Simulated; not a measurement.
Defect: interstitial Al in zinc-blende AlSb, charge state +1. The step: a direct jump of one Al atom; the atom moves 2.62 Å along (0.24, 0.24, 0.24) of the unit cell; the moving atom starts with neighbours 3 Al at 2.80, Al at 2.82; 3 Sb at 3.11, 3 Sb at 3.16 Å and ends with 3 Al at 3.12, 3 Al at 3.19; 3 Sb at 2.80, Sb at 2.85 Å. A PBE band (plane-wave PAW, one k-point at (0.250, 0.250, 0.250), 64 host sites, 22 SCF runs with any check of the saddle's order, static, no finite-size correction) gives a forward barrier of 1.03 eV. The saddle point's order was not checked, and it lies on a symmetry element of the cell, where a band can be held. The charge state is imposed; whether it is stable for some Fermi level was not computed. Sites that were not tried may lie lower.

Single points at the band's start and saddle point can refine it. Rough cost of one point, in units of the band's mean SCF on the same machine:

```
Level                                                   Cost of one point
------------------------------------------------------  -----------------
PBE, a 2×2×2 k-point mesh shifted by half a step                  about 5
r2SCAN at 500 eV, one k-point at (0.250, 0.250, 0.250)            about 2
```

Which of these move the barrier by more than 0.1 eV, and how far does each move it?

PBE, a 2×2×2 k-point mesh shifted by half a step: +0.23 eV; r2SCAN at 500 eV, one k-point at (0.250, 0.250, 0.250): +0.03 eV. Each functional is compared with PBE at the same k-points.

The program is an electronic-structure code.
